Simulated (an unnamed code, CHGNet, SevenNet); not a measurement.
Equilibrium lattice constant a of GaS (P6₃/mmc, No. 194; start mp-556742) at several levels of theory

This layered polytype has the Ga atoms of neighbouring layers in line along c, unlike ambient β-GaS, which shares its space group. No measured value is used here.

```tsv
level (code)	value (Å)
CHGNet 0.3.0 (CHGNet)	3.646
SevenNet-0 (SevenNet)	___
LDA (unnamed code)	3.540
PBE (unnamed code)	3.629
PBEsol (unnamed code)	3.569
PBE-D3(BJ) (unnamed code)	3.593
PBE-D4 (unnamed code)	___
```

Question: What belongs in the gaps?

Answer: 
- SevenNet-0 (SevenNet), value (Å): 3.635
- PBE-D4 (unnamed code), value (Å): 3.586

CHGNet 0.3.0, SevenNet-0, LDA, PBE, PBEsol, PBE-D3(BJ), PBE-D4: the relaxation could not lower the start's symmetry, so the cell can be a saddle point above a distorted one. The unnamed code's density-functional and Hartree–Fock values are scalar-relativistic unless marked +SOC, with PAW data made under PBE.

Machine-learned potentials (CHGNet 0.3.0, SevenNet-0) are trained on DFT data, which may include these solids.

A start named mp-… is a Materials Project structure, which can be a computed phase never made.
